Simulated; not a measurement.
**C on the 1x1 (100) surface of monoclinic ZrO2 (cut with top plane 2 O), one in a 1x1 cell, started at the site 'hollow O-O-O'**

Host crystal: monoclinic ZrO2, with a band gap (PBE, scalar-relativistic without spin-orbit coupling).

Method: PBE (plane waves to 420 eV, PAW).

Model: 25-atom slab, 9.4 Å thick at the start under the adsorbate (thin: gaps and levels are the slab's own), 4x4x1 mesh, Fermi-Dirac 0.01 eV, dipole correction, 12 atoms held, the rest relaxed; no symmetry held; spin-polarised, no spin-orbit, no U, no dispersion correction. The starting moment vanished. At the end it is bonded to O + 2 Zr. In PBE this state lies 0.07 eV over the lowest of the starts that converged ('bridge O-O (span 5.4 Å)', where the adsorbate paired with a surface O atom).

```yaml
energy of the end state, in which the adsorbate paired with a surface O atom, against an atom of graphite: 3.84 eV
gap_of_the_slab_on_its_k_mesh: 0.80 eV
highest_filled_level_below_the_top_vacuum_level: 4.63 eV
change_of_the_step_from_the_bottom_to_the_top_vacuum_level_against_the_clean_slab: -0.26 eV
energy_released_by_relaxation: 3.37 eV
height of the binding atom over the mean of the host atoms within 0.3 Å of the top one: -0.017 Å
magnetic_moment_of_the_cell: 0.00 μB
largest_move_of_a_host_atom: 0.81 Å
caution: the clean host was not checked against rearrangement in a larger or rattled cell
note: in the relaxation the adsorbate left its starting site by 1.1 Å
cost: very roughly 40 core-minutes
```

A negative adsorption energy means that the adsorbate is more stable on the surface than in its reference.
